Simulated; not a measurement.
Base system: La (space group P6_3/mmc, No. 194).

La is taken in the hexagonal space group P6₃/mmc (No. 194), Pearson symbol hP4. Lattice parameters: a = b = 3.786 Å, c = 12.033 Å, α = β = 90.00°, γ = 120.00°. La1 on 2a is surrounded by 12 La at 3.718–3.786 Å and 6 La at 5.306 Å. La2 on 2c is coordinated by 12 La at 3.718–3.786 Å and 6 La at 5.306 Å. (The 12 La are the nearest neighbours of each site; the 6 La at 5.306 Å are its second shell.)

Method: plane-wave PAW DFT at the r2SCAN level (unnamed code 500 eV), spin-orbit coupling left out.

Before the change:

```
Quantity           Result
---------------  --------
c/a ratio           3.179
Volume per atom  37.33 Å³
```

The change: full substitution La → Sc; the structure is relaxed again.

Tabulated Pauling electronegativity and covalent radius: La 1.10, 2.07 Å; Sc 1.36, 1.70 Å.

**Question.** Predict the new c/a ratio and volume per atom.

**Answer.** The c/a ratio stays nearly the same (3.179 → 3.181, a difference too small to resolve with the k-point meshes used); the volume per atom drops by 12.327 Å³ (37.33 Å³ → 25.01 Å³).

The Sc cell is hypothetical: it keeps lanthanum's double-hcp stacking, while scandium itself is hcp at ambient conditions. Whether these cells are dynamically stable was not tested. All final runs are without spin polarisation.
